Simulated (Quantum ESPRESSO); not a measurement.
Quantum ESPRESSO run on a (111) slab of Mg (cut from double-hcp Mg, stacking ABAC, space group no. 194, not the ordinary hcp phase; 16 atoms in the cell): self-consistent single point.

Method of the run: PBE, SSSP 1.1.2 efficiency (PBE) pseudopotentials (plane waves; Quantum ESPRESSO).

```xyz
16
Lattice="5.6257 0.0000 0.0000 -2.8128 10.6743 0.0000 0.0000 0.0000 17.8872" Properties=species:S:1:pos:R:3 pbc="T T T"
Mg    -0.3516     9.2227     7.1774
Mg    -0.3516     4.0091     6.3924
Mg     3.3989     1.4023     6.0000
Mg     1.5236     6.6159     6.7849
Mg     2.4612     8.9756     8.7473
Mg     2.4612     3.7620     7.9624
Mg     0.5860     1.1552     7.5699
Mg    -1.2892     6.3688     8.3548
Mg    -0.3516     8.7285    10.3172
Mg    -0.3516     3.5149     9.5323
Mg     3.3989     0.9081     9.1398
Mg     1.5236     6.1217     9.9248
Mg     2.4612     8.4815    11.8872
Mg     2.4612     3.2679    11.1022
Mg     0.5860     0.6611    10.7097
Mg    -1.2892     5.8747    11.4947
```

Reference input (self-consistent single point, DFT, PBE, plane waves, SSSP 1.1.2 efficiency (PBE) pseudopotentials): ecutwfc = 35 Ry; ecutrho = 280 Ry; occupations = smearing; smearing = fermi-dirac; degauss = 0.0036749 Ry; potentials = {Mg: Mg.pbe-n-kjpaw_psl.0.3.0.UPF}; K_POINTS = automatic 4 2 1 0 0 0; conv_thr = 1e-09 Ry; mixing_beta = 0.5. This run's input differs from it in these lines:

```diff
@@ -42,3 +42,3 @@
 K_POINTS automatic
-4 2 1  0 0 0
+7 4 1  0 0 0
 CELL_PARAMETERS angstrom
```

The program printed (abridged):

```
     Self-consistent Calculation

     iteration #  1     ecut=    35.00 Ry     beta= 0.50

     total energy              =    -537.31651245 Ry
     estimated scf accuracy    <       0.35053000 Ry

     iteration #  2     ecut=    35.00 Ry     beta= 0.50

     total energy              =    -537.36661830 Ry
     estimated scf accuracy    <       0.54014762 Ry

     iteration #  3     ecut=    35.00 Ry     beta= 0.50

     total energy              =    -537.44546105 Ry
     estimated scf accuracy    <       0.01793282 Ry

   [... 12 blocks of this kind left out ...]

     iteration # 16     ecut=    35.00 Ry     beta= 0.50

     total energy              =    -537.45140491 Ry
     estimated scf accuracy    <       0.00000001 Ry

     iteration # 17     ecut=    35.00 Ry     beta= 0.50
     End of self-consistent calculation

     the Fermi energy is    -0.9382 ev

!    total energy              =    -537.45140491 Ry
     estimated scf accuracy    <          1.6E-10 Ry
     smearing contrib. (-TS)   =      -0.00503930 Ry
     internal energy E=F+TS    =    -537.44636561 Ry

     convergence has been achieved in  17 iterations

     Forces acting on atoms (cartesian axes, Ry/au):

     atom    1 type  1   force =    -0.00074272    0.00015542   -0.00005399
     atom    2 type  1   force =     0.00026101   -0.00189157    0.00459708
     atom    3 type  1   force =     0.00055939    0.00244330    0.00993597
     atom    4 type  1   force =    -0.00080624   -0.00125949    0.00483686
     atom    5 type  1   force =    -0.00045992    0.00046267   -0.00545023
   [... lines left out ...]

     Total force =     0.026869     Total SCF correction =     0.000009

          total   stress  (Ry/bohr**3)                   (kbar)     P=       -8.14
  -0.00007139  -0.00000424   0.00000141          -10.50       -0.62        0.21
  -0.00000424  -0.00007654  -0.00000294           -0.62      -11.26       -0.43
   0.00000141  -0.00000294  -0.00001798            0.21       -0.43       -2.64

   JOB DONE.
```

The run converged in 17 iterations. Against the reference run the free energy goes up by 17.8 meV/atom and the largest force goes from 0.281 to 0.302 eV/Å.

The starting cell comes from a database of computed structures (which also holds hypothetical and non-ambient phases and stackings), without a prior relaxation at this level. The slab is cut from that crystal, and its faces are unrelaxed. Its lattice was rescaled in the plane by a random factor within 2.5 % of one. The two faces of this cut differ, and no dipole correction was used.

Cost on one core of a shared machine: roughly 10 min.
